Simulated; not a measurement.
**PBE against PBEsol: ZnInGaO4**

Start from ZnInGaO4 (space group R3m, No. 160; a = 3.356 Å, c = 26.111 Å (hexagonal axes)).

(Cell as relaxed with PBE. It is an ordered model, with Ga and Zn in separate layers; in the real crystal they share one site at random.)

Levels (PAW): PBE (420 eV, no spin-orbit coupling); PBEsol (420 eV, without spin-orbit coupling).

Each level relaxes its own structure.

| quantity | PBE | PBEsol |
|---|---|---|
| volume per atom | 12.13 Å³ | 11.67 Å³ |
| lattice parameter a | 3.356 Å | 3.315 Å |
| lattice parameter c | 26.111 Å | 25.751 Å |
| band gap | 1.11 eV | 1.17 eV |
| gap character | direct at Γ | direct at Γ |
| electron mass | 0.17 mₑ along c, 0.19 mₑ across | 0.18 mₑ along c, 0.19 mₑ across |

PBE's volume per atom lies 0.46 Å³ above PBEsol's (3.9 %); PBE's lattice parameter a lies 0.041 Å above PBEsol's (1.2 %); PBE's lattice parameter c lies 0.360 Å above PBEsol's (1.4 %); PBE's band gap lies 0.06 eV below PBEsol's; the two agree on the gap character. Neither level is exact; PBEsol is the comparison here, not a measurement.

Effective masses come from finite differences of ±0.01 Å⁻¹. Semilocal Kohn–Sham gaps tend to fall short of experiment. Stability against distortions was not tested.
